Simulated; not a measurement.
# ZrAl3 (I4/mmm, No. 139)

Computed with rVV10 (PAW).

Numerical settings: plane-wave cutoff 500 eV, scalar-relativistic PAW data made under PBE.

Cell: relaxed at this level.

```
Quantity                            Result
---------------------------  -------------
equilibrium volume per atom  17.47 Å³/atom
lattice parameter a                4.017 Å
c axis length                     17.319 Å
```

The result took about 10 core-minutes (a rough figure).

The program is a code for electronic structure.
